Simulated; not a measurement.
Take BaZrO$_{3}$ in the cubic perovskite structure (space group Pm-3m, No. 221; a = 4.227 Å) as the base. Axes: x, y, z lie along the cube axes.

The values are results of an electronic-structure code, PBE, PAW, cutoff 420 eV, scalar-relativistic without spin-orbit coupling, not measurements.

For the base:

| Item | Value |
|---|---|
| Band gap | 3.18 eV |
| Shortest interatomic distance | 2.114 Å |

Now apply this change: the cell is stretched by 3.00 % along z with no lateral relaxation; the atoms relax in the strained cell.

Question: What does the calculation give for the band gap after the change?

Answer: The band gap falls by 0.14 eV (3.18 eV → 3.04 eV).

Question: What does the calculation give for the shortest interatomic distance after the change?

Answer: The shortest interatomic distance remains 2.114 Å.

Question: How does this affect the energy relative to the base?

Answer: The energy goes up by 11 meV/atom.

Question: What happens to the stress?

Answer: The stress (xx, yy, zz, yz, xz, xy; compression positive) is (-2.20, -2.20, -7.42, 0.00, 0.00, 0.00) GPa.

Whether these cells are dynamically stable was not tested.
